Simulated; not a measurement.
N on the (100) surface of germanium (p(2x2) alternately buckled dimers; a constructed slab, bottom: dihydride, held), one in a cell of 66 Å², started at the site 'hollow Ge-Ge-Ge-Ge over Ge at depth 3.2 Å'

Calculation: r2SCAN, at the PBE geometry and the start's symmetry (plane waves to 500 eV, PAW).

Set-up: 41 atoms, 11.3 Å thick at the start with caps and adatoms under the adsorbate (thin: gaps and levels are the slab's own); mesh 3x3x1; 0.01 eV smearing; dipole correction on; single point; no symmetry held, on the structure that PBE left; spin-polarised, ending with about 0.3 μB a cell, a value that depends on the mesh; orders that need a larger cell were not tried, no spin-orbit, no U, no dispersion correction. The slab shows no gap over 0.04 eV on its mesh. The program's check for a lower electronic state was not made. At the end it is bonded to 3 Ge. In PBE this state lies 0.08 eV over the lowest of the starts that converged ('top Ge #2', where the adsorbate broke or entered a bond of the host).

| Item | Value |
|---|---|
| energy of the end state, in which the adsorbate broke or entered a bond of the host, against ½ N2(g) at the same level | 1.35 eV |
| work function of the top face | 4.69 eV |
| change of the step from the bottom to the top vacuum level, against the clean slab | -0.028 eV |
| height of the binding atom over the mean of the host atoms within 0.3 Å of the top one | -0.499 Å |
| caution | the clean host was not checked against rearrangement in a larger or rattled cell |
| note | in the relaxation the adsorbate left its starting site by 1.6 Å |
| cost | about 40 core-minutes (a rough figure) |

A negative adsorption energy means that the adsorbate is more stable on the surface than in its reference.
